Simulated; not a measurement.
K2S, response to strain

Take K₂S in the anti-fluorite structure (space group Fm-3m, No. 225; a = 7.3360 Å) as the base. Axes: x, y, z lie along the cube axes.

Strains are applied to the cell and any free atomic positions relax; under biaxial strain the out-of-plane vector relaxes too.

Calculations: PBEsol (plane waves to 420 eV, PAW, without spin-orbit coupling).

| biaxial strain, plane normal [001], relaxed out of plane (%) | band gap (eV) |
|---|---|
| 0 | 2.35 |
| 0.5 | 2.32 |
| 1 | ? |
| 1.5 | 2.28 |
| 2 | 2.26 |
| 2.5 | 2.24 |
| 3 | 2.22 |

### Question
Fit E_g = E₀ + Dε (ε in %) to the rows shown and predict the withheld row.

### Answer
Least squares on the printed values gives E₀ = 2.35 eV, D = -42.4 meV per % of strain (largest residual 0.00 eV); this predicts 2.30 eV, and the run gives 2.30 eV, in agreement.

Whether these cells are dynamically stable was not tested.

The program is a first-principles code.
